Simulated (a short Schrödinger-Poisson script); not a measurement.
# MOS inversion layer, ZrO2 on p-type GaAs

System: MOS inversion layer, ZrO2 on p-type GaAs, at 300 K.

| layer | material | thickness (nm) | Na (cm⁻³) |
|---|---|---|---|
| 1 | ZrO2 | 15 | - |
| 2 | GaAs | 990 | 2.5e17 |

The device is made up for the run: typed textbook-type constants, with dimensions and the other settings drawn at random. ZrO2: permittivity 25, conduction-band edge (eV) 1.47, gap (eV) 5.7, electron mass (mₑ) 0.3. GaAs: permittivity 12.9, conduction-band edge (eV) 0, gap (eV) 1.424, Nv at 300 K (cm⁻³) 9e18.

Channel valleys (confinement mass, in-plane density-of-states mass, number): Γ 0.067, 0.067, 1. At the gate the conduction-band edge of layer 1 lies 1.63 eV − eVg above the Fermi level of the channel; the field vanishes at the back. Gaps are held at their typed values at every temperature. Mesh 0.03 nm at interfaces.

Solved with a short Schrödinger-Poisson script written for these runs: 1D Poisson equation in equilibrium, electrons quantum, Hartree (BenDaniel-Duke, 12 states a valley, the channel's in-plane mass for all, wave functions ending at the dielectric), parabolic valleys, classical holes, full ionisation, no traps, pinning or gate leakage.

```tsv
Vg (V)	electrons (cm⁻²)	C (μF/cm²)	Γ E0 (meV)	Γ E1 (meV)
0.25	4.56e6	0.128	309.8	437.6
0.3	2.44e7	0.125	266.4	396.1
0.35	1.31e8	0.124	223.0	354.4
0.4	7.03e8	0.125	179.5	312.7
0.45	3.75e9	0.137	136.1	271.1
0.5	1.87e10	0.199	94.3	231.0
0.55	7.41e10	0.367	57.7	196.1
0.6	1.98e11	0.560	30.0	170.4
0.65	3.80e11	0.686	9.8	152.1
0.7	5.95e11	0.759	-6.1	138.2
0.75	8.31e11	0.802	-19.6	126.8
0.8	1.08e12	0.830	-31.6	116.9
0.85	1.33e12	0.849	-42.8	107.7
0.9	1.60e12	0.863	-53.4	99.2
0.95	1.86e12	0.874	-63.6	91.0
1	2.13e12	0.882	-73.6	83.0
```

Gate voltages with under 1e6 electrons/cm² are left out.

Subbands count from the Fermi level.
